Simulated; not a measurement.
```xyz
15
Lattice="2.7175 0.0000 0.0000 -1.3588 2.3535 0.0000 0.0000 0.0000 32.3570" Properties=species:S:1:pos:R:3 pbc="T T T"
Ru     0.0000     0.0000    -0.0274
Ru     0.0000     3.1379     2.1571
Ru     0.0000     1.5690     4.3416
Ru     0.0000     3.1379     6.4732
Ru     0.0000     1.5690     8.6267
Ru     0.0000     3.1379    10.7583
Ru     0.0000     1.5690    12.9428
Ru     0.0000     0.0000    15.1273
Ru     0.0000     1.5690    17.2589
Ru     0.0000     0.0000    19.4124
Ru     0.0000     1.5690    21.5440
Ru     0.0000     0.0000    23.7285
Ru     0.0000     3.1379    25.9130
Ru     0.0000     0.0000    28.0446
Ru     0.0000     3.1379    30.1981
```

The numbers are results of PBE (plane waves to 420 eV, PAW), not measurements. Spin–orbit coupling is left out; the runs are not spin-polarised. Its k-point mesh 27×27×3, Fermi–Dirac width 0.1 eV.

**Question.** Which polytype is this, and how does it compare with the cubic form?

**Answer.** Ru 15R (hchhh), stacking ACBCBCBABABACAC, hexagonality 80 %, space group R-3m (a stacking that need not occur in nature); -86 meV/atom against 3C, layer spacing over a = 0.7938 (ideal 0.8165).
